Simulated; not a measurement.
Several settings converged on a (001) slab of Ge (cut from hexagonal-diamond Ge, space group no. 194, not the stable cubic diamond phase; 4 atoms in the cell)

```
Ge
1.0
    3.97760     0.00000     0.00000
   -1.98880     3.44470     0.00000
    0.00000     0.00000    19.74030
Ge
4
Direct
  0.66667   0.33333   0.35461
  0.33333   0.66667   0.64540
  0.33333   0.66667   0.52092
  0.66667   0.33333   0.47908
```

Base method: LDA (PW92), default PAW files made with PBE (plane waves).

Base settings: basis.ecutwfc = 420 eV; kpoints.mp_grid.grid = 9 9 1; hamiltonian.xc = lda; hamiltonian.pseudopotentials = {kind: paw} (the program's default PAW files); scf.occupations.method = fermi_dirac; scf.occupations.width = 0.1 eV.

The count of work is k-points × plane waves × bands × iterations; it is no time. Core times come from one kind of shared machine, to one figure; runs under 30 s give none.

**The vacuum**

The mesh stays at the base's, so the ladder's end is converged at best in this setting alone.

Only quantities that move along the ladder and can be compared are tabulated.

```tsv
vacuum between outermost atoms (Å)	free energy less the last step's (meV/atom)	largest difference of a force vector from the last step's (eV/Å)	count of work / last
3.0	-119.34	0.799	0.24
4.0	-50.46	0.363	0.27
5.0	-19.00	0.151	0.30
6.0	-6.52	0.055	0.33
7.0	-2.12	0.018	0.35
8.0	-0.66	0.006	0.38
10.0	-0.06	0.000	0.44
12.0	0.00	0.000	0.50
14.0	0.00	0.001	0.55
17.0	0.00	0.000	0.63
20.0	0.00	0.000	0.72
25.0	0.00	0.000	0.86
30.0	0.00	0.000	1.0
```

Smallest vacuum between outermost atoms (Å) that holds the forces within 0.005 eV/Å of the last step, with all finer ones: 10.0, at 0.44 of the last step's count of work; the step before is off by 0.006 eV/Å.

Smallest vacuum between outermost atoms (Å) that holds the free energy within 0.5 meV/atom of the last step, with all finer ones: 10.0, at 0.44 of the last step's count of work; the step before is off by 0.66 meV/atom.

**The plane-wave cutoff**

The mesh stays at the base's, so the ladder's end is converged at best in this setting alone.

Only quantities that move along the ladder and can be compared are tabulated.

```csv
basis.ecutwfc,free energy less the last step's (meV/atom),largest difference of a force vector from the last step's (eV/Å),count of work / last
210 eV,5918.14,0.116,0.14
250 eV,1223.48,0.032,0.16
295 eV,163.70,0.013,0.21
355 eV,7.59,0.003,0.27
420 eV,1.98,0.000,0.35
505 eV,0.80,0.000,0.47
630 eV,0.48,0.000,0.64
840 eV,0.00,0.000,1.0
```

Coarsest basis.ecutwfc that holds the forces within 0.01 eV/Å of the last step, with all finer ones: 355 eV, at 0.27 of the last step's count of work; the step before is off by 0.013 eV/Å.

Coarsest basis.ecutwfc that holds the free energy within 5 meV/atom of the last step, with all finer ones: 420 eV, at 0.35 of the last step's count of work; the step before is off by 7.6 meV/atom.

**The depth of the relaxed slab**

On a (001) slab of Ge (cut from a parent of space group no. 194; 8 atoms in the cell), and deeper slabs.

In this ladder: relax = atoms; relax.f_tol = 0.02 eV/Å.

Surface energy = (E_slab − N e_bulk)/2A, with e_bulk from the bulk crystal on its finest mesh (240 k-points); errors per atom of slab and bulk, whose meshes differ, grow with N.

The mesh stays at the base's, so the ladder's end is converged at best in this setting alone.

Only quantities that move along the ladder and can be compared are tabulated.

```tsv
atoms	surface energy (J/m²)	relaxation steps	core time / last (rough)
8	2.161	3	0.2
12	2.141	3	0.4
16	2.131	3	0.6
20	2.127	3	1
```

Smallest size that holds the surface energy within 0.01 J/m² of the last step, with all finer ones: 16; the step before is off by 0.013 J/m².

On the base run: the starting cell comes from a database of computed structures (which also holds hypothetical and non-ambient phases and stackings), without a prior relaxation at this level. The slab is cut from that crystal, and its faces are unrelaxed. The cut runs through the buckled bilayers, so each outermost atom keeps only one of its four bonds; a cut between bilayers would break fewer bonds. Its lattice was rescaled by up to half a per cent. Spin polarisation is off, though cut faces can carry moments; the slab shows no gap.

Left out of this page: 1 run of the series outside the window shown, repeating another row's setting, or not comparable.

Keys are those of the program.
